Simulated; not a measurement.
Adsorption energy and surface dipole of H on the 1x1 (111) surface of fcc Au (the real clean face reconstructs), one in a 2x2 cell, started at the site 'hollow Au-Au-Au over Au at depth 2.4 Å', worked from the runs' numbers; total energies count from the potentials' own zero.

Level of theory: r2SCAN, at the PBE geometry (plane waves to 500 eV, PAW).

Model: 17-atom slab, 7.2 Å thick at the start under the adsorbate (thin: gaps and levels are the slab's own), 6x6x1 mesh, Fermi-Dirac 0.1 eV, dipole correction, single point; on the structure that PBE left under its start's symmetry; no spin, no spin-orbit, no U, no dispersion correction. At the end it is bonded to 3 Au. In PBE this state lies 0.04 eV over the lowest of the starts that converged ('hollow Au-Au-Au over Au at depth 4.8 Å').

| quantity | value |
|---|---|
| slab with the adsorbate | -210628.293 eV |
| clean slab, same cell and mesh | -210612.557 eV |
| reference, ½ H2(g) | -15.945 eV |
| area of the cell | 29.93 Å² |
| change of the step from the bottom to the top vacuum level | -0.068 eV |

Problem. What is the adsorption energy against this reference?

Solution. E(slab + adsorbate) − E(slab) − E(reference) = 0.21 eV, so in this state the adsorbate is less stable than in the reference, at a coverage of 3.34 a nm².
